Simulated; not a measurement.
# By hand: surface energy of the TiC(100) slab, the mean of its two faces

We look at the surface energy of the TiC(100) slab, the mean of its two faces. Reaction: 6 TiC (rock salt) → cell A.

A: a slab of TiC (rock salt, Fm-3m) cut along (100), 12 atoms, oblique cell of 3.06 × 4.33 Å (9.4 Å²), symmetry P4/nmm within 0.02 Å, 10.9 Å thick under 16 Å of vacuum, in-plane vectors held at the crystal's; planes from bottom to top: TiC × 6; all atoms within 0.5 Å of the crystal's sites, in a cell too small to show a reconstruction; spin state with PBE: run without spin.

The program with PAW potentials; structures come from PBE relaxations, nuclei static, no net charge. The program runs with its PAW set soft_1. Other levels take these structures. The lattices are those relaxed with PBE, so at other levels the solids can be strained, which adds to the spread. A dispersion term (D3(BJ), or D4 for r2SCAN) was computed beside these levels and is taken off wherever the name lacks it.

Total energies of the cells in eV, at zero smearing width. They compare only within one column; the weights balance every element.

| cell | atoms | weight | r2SCAN | PBE+D3(BJ) |
|---|---|---|---|---|
| A: TiC(100) slab | 12 | +1 | -16545.98033 | -16516.17973 |
| TiC (rock salt) | 2 | −6 | -2758.01385 | -2753.16477 |

r2SCAN: (-16545.98033) − 6 × (-2758.01385) = 2.1028 eV; dividing by 2 × 9.385 Å² and converting at 16.022 J/m² per eV/Å² gives 1.79 J/m².

PBE+D3(BJ): (-16516.17973) − 6 × (-2753.16477) = 2.8089 eV; dividing by 2 × 9.385 Å² and converting at 16.022 J/m² per eV/Å² gives 2.40 J/m².
